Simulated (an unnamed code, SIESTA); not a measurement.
A SIESTA input for a self-consistent single point of ZnS (F-43m, 2 atoms in the cell) (DFT, LDA PW92, numerical atomic orbitals TZP, PseudoDojo LDA standard norm-conserving potentials (rewritten from UPF to PSML)):

```
# files in the folder: Zn.psml S.psml (PseudoDojo LDA standard)
SystemName  ZnS
SystemLabel siesta

NumberOfAtoms                2
NumberOfSpecies              2
%block ChemicalSpeciesLabel
  1 30 Zn
  2 16 S
%endblock ChemicalSpeciesLabel
LatticeConstant              1.0 Bohr
%block LatticeVectors
     0.000000000    5.083709095    5.083709095
     5.083709095    0.000000000    5.083709095
     5.083709095    5.083709095    0.000000000
%endblock LatticeVectors
AtomicCoordinatesFormat      Fractional
%block AtomicCoordinatesAndAtomicSpecies
     0.000000000    0.000000000    0.000000000  1
     0.250000000    0.250000000    0.250000000  2
%endblock AtomicCoordinatesAndAtomicSpecies

XC.functional                LDA
XC.authors                   PW92
PAO.BasisSize                TZP
PAO.EnergyShift              0.01 Ry
MeshCutoff                   400 Ry
%block kgrid.MonkhorstPack
   11   0   0  0.0
    0  11   0  0.0
    0   0  11  0.0
%endblock kgrid.MonkhorstPack
OccupationFunction           FD
ElectronicTemperature        10.0 meV

MaxSCFIterations             150
SCF.Mixer.Method             Pulay
SCF.Mixer.Weight             0.25
SCF.Mixer.History            8
SCF.DM.Tolerance             1.0E-04
Diag.ParallelOverK           true
WriteForces                  true
```

### Question
Translate this input to the unnamed code.

### Answer
One input that does it (others would too):

Unnamed-code input:
```yaml
crystal:
  lattice:
    - [0.00000000, 2.69018300, 2.69018300]
    - [2.69018300, 0.00000000, 2.69018300]
    - [2.69018300, 2.69018300, 0.00000000]
  atoms:
    - { symbol: Zn, position: [0.00000000, 0.00000000, 0.00000000] }
    - { symbol: S, position: [0.25000000, 0.25000000, 0.25000000] }
kpoints:
  mp_grid: { grid: [11, 11, 11] }
hamiltonian:
  xc: lda
  pseudopotentials: { paw: { folder: ./paw }, kind: paw }
scf:
  occupations: { method: fermi_dirac, width: 0.0007 Ry }
output:
  forces: true
  eigenvalues: true
  stress: true
```

Basis settings and potentials, where a program has them, do not carry over. This input uses DFT, LDA (PW92), plane waves, PAW files made with PBE. LDA parametrisations can differ slightly between programs. The width in Ry is rounded to four decimals. Both were run: pressure -5.67 GPa in SIESTA and -3.72 in the unnamed code; gap on the mesh 2.137 eV in SIESTA and 1.910 in the unnamed code. The unnamed code's pressure is the one without its finite-basis correction.

On SIESTA: the starting cell comes from a database of computed structures (which also holds hypothetical and non-ambient phases and stackings), without a prior relaxation at this level. Its lattice was rescaled by a random factor within 2.5 % of one. Values carry the incompleteness of an atom-centred basis. With a pressure of about -6 GPa the cell is away from its equilibrium volume at this level.

On the unnamed code: the starting cell comes from a database of computed structures (which also holds hypothetical and non-ambient phases and stackings), without a prior relaxation at this level. Its lattice was rescaled by a random factor within 2.5 % of one. With a pressure of about -4 GPa the cell is away from its equilibrium volume at this level.
